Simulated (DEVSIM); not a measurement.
Structure: Co/ZrO2/SiO2/n-Si capacitor, at 300 K.

| layer (left to right) | material | thickness (nm) | Nd (cm⁻³) |
|---|---|---|---|
| 1 | ZrO2 | 11.0 | - |
| 2 | SiO2 | 1.10 | - |
| 3 | Si | 490 | 1.4e18 |

Metal gate on the left, work function 5 eV. Fixed charge at the semiconductor interface 8.7e10 cm⁻² (in units of +e); interface traps 1.2e11 cm⁻² eV⁻¹, uniform in energy, neutral level at 0.5 of the gap above the valence band.

Constants are typed, rounded textbook-type inputs, not results; the design itself was drawn at random and stands for no fabricated device. Values at 300 K.

```
parameter      ZrO2  SiO2       Si
-------------  ----  ----  -------
gap (eV)        5.7     9    1.124
affinity (eV)   2.6   0.9     4.05
permittivity     25   3.9     11.7
Nc (cm⁻³)         -     -  2.86e19
Nv (cm⁻³)         -     -   3.1e19
```

Simulated with DEVSIM: 1D Poisson equation in equilibrium, Boltzmann statistics, complete ionisation; no quantum confinement or tunnelling. Metal contacts follow the ideal Schottky-Mott rule: no Fermi-level pinning, no interface dipoles.

The substrate doping was swept, all else fixed.

```csv
substrate doping (cm^-3),minimum of the low-frequency capacitance (μF/cm²),threshold voltage (band bending 2φF) (V),flat-band voltage (V)
7e16,0.104,-0.15,0.79
1.4e17,0.133,-0.21,0.81
2.8e17,0.171,-0.30,0.83
7e17,0.238,-0.47,0.85
1.4e18,0.301,-0.66,0.87
2.8e18,0.380,-0.92,0.89
```

From the first row to the last the minimum of the low-frequency capacitance goes from 0.104 to 0.380. From the first row to the last the threshold voltage (band bending 2φF) goes from -0.15 to -0.92.
